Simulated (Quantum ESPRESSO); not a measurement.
## How far to go with the plane-wave cutoff: Y (P-3m1, 2 atoms in the cell)

```
Y
1.0
    1.81953    -3.15151     0.00000
    1.81953     3.15151     0.00000
    0.00000     0.00000     5.71281
Y
2
Direct
  0.33333   0.66667   0.25875
  0.66667   0.33333   0.75000
```

Method of the run: PBE, SSSP 1.1.2 efficiency (PBE) pseudopotentials (plane waves; Quantum ESPRESSO).

Base settings: ecutwfc = 40 Ry; ecutrho = 320 Ry; occupations = smearing; smearing = gauss; degauss = 0.0073499 Ry; potentials = {Y: Y_pbe_v1.uspp.F.UPF}; K_POINTS = automatic 4 4 2 0 0 0; conv_thr = 1e-11 Ry; mixing_beta = 0.5.

Moved along: ecutrho.

The second cell is the first with its lattice scaled by 0.98.

The mesh stays at the base's, so the ladder's end is converged at best in this setting alone.

Only quantities that move along the ladder and can be compared are tabulated.

The count of work is k-points × plane waves × bands × iterations; it is no time. 

The starting cell has typed, rounded lattice constants, without a prior relaxation at this level. Its lattice was rescaled by up to half a per cent. One atom was moved a little off its site on purpose. Without a gap this mesh is coarse (it stands for a supercell whose shortest vector is 11 Å).

Steps (ecutwfc): 14 Ry; 16 Ry; 18 Ry; 20 Ry; 22 Ry; 24 Ry; 28 Ry; 32 Ry; 36 Ry; 40 Ry; 44 Ry; 48 Ry; 54 Ry; 60 Ry; 70 Ry; 80 Ry; 96 Ry.

Q: What is the coarsest ecutwfc that holds the energy of the compressed cell less the first within 0.5 meV/atom of the last step, with all finer ones?

A: 24 Ry, at 0.12 of the last step's count of work; the step before is off by 0.97 meV/atom.

Q: What is the coarsest ecutwfc that holds the forces within 0.005 eV/Å of the last step, with all finer ones?

A: 16 Ry, at 0.060 of the last step's count of work; the step before is off by 0.010 eV/Å.

Q: What is the coarsest ecutwfc that holds the pressure within 0.5 GPa of the last step, with all finer ones?

A: 32 Ry, at 0.17 of the last step's count of work; the step before is off by 0.58 GPa.

```tsv
ecutwfc	free energy less the last step's (meV/atom)	energy of the compressed cell less the first (meV/atom)	pressure (GPa)	largest difference of a force vector from the last step's (eV/Å)	count of work / last
14 Ry	405.46	39.05	-11.48	0.010	0.052
16 Ry	136.58	32.94	-1.32	0.002	0.060
18 Ry	103.06	30.33	0.99	0.000	0.077
20 Ry	99.40	30.25	0.82	0.001	0.083
22 Ry	83.88	29.23	0.33	0.001	0.093
24 Ry	59.58	30.54	0.16	0.001	0.12
28 Ry	22.13	29.98	0.51	0.001	0.15
32 Ry	7.36	30.24	0.93	0.000	0.17
36 Ry	5.03	30.15	1.09	0.000	0.21
40 Ry	4.91	30.11	1.07	0.000	0.25
44 Ry	3.65	30.12	1.03	0.000	0.29
48 Ry	1.90	30.16	1.04	0.000	0.30
54 Ry	0.79	30.18	1.08	0.000	0.42
60 Ry	0.63	30.18	1.09	0.000	0.42
70 Ry	0.40	30.19	1.09	0.000	0.53
80 Ry	0.04	30.20	1.09	0.000	0.65
96 Ry	0.00	30.20	1.09	0.000	1.0
```

The energy difference between the two cells stays within 1 meV/atom of the last step's from 18 Ry on, the total only from 54 Ry on: much of the error is common to both cells and cancels.

Two neighbours can agree and both be off: 36 Ry and 40 Ry differ by 0.12 meV/atom in the free energy, yet lie about 4.9 meV/atom from the last step.

At the lowest cutoff the pressure lies 12.6 GPa under the last step's, the usual sign of Pulay stress in an incomplete plane-wave basis.
